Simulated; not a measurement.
Antifluorite Rb2S was calculated with Hartree–Fock (PAW).

Numerical settings: plane-wave cutoff 460 eV, 6×6×6 k mesh, Fermi–Dirac smearing 0.01 eV, scalar-relativistic PAW data made under PBE.

Properties against volume:

| V (Å³/atom) | P (GPa) | direct gap at Γ (eV) | smallest gap on the k mesh (eV) |
|---|---|---|---|
| 41.321 | 0.85 | 8.595 | 8.259 |
| 42.711 | 0.28 | 8.439 | 8.145 |
| 43.496 | -0.01 | 8.355 | 8.082 |
| 44.583 | -0.36 | 8.243 | 7.997 |
| 45.670 | -0.66 | 8.136 | 7.914 |

The fundamental gap (8.08 eV at the equilibrium volume, on the SCF mesh) lies elsewhere than Γ–Γ.

Note: the cell is over a tenth larger than the published one: the level's own overestimate first of all, though another phase or state, or a fault of the published cell, is possible.

Spin–orbit coupling is not included.

The program is a first-principles code.
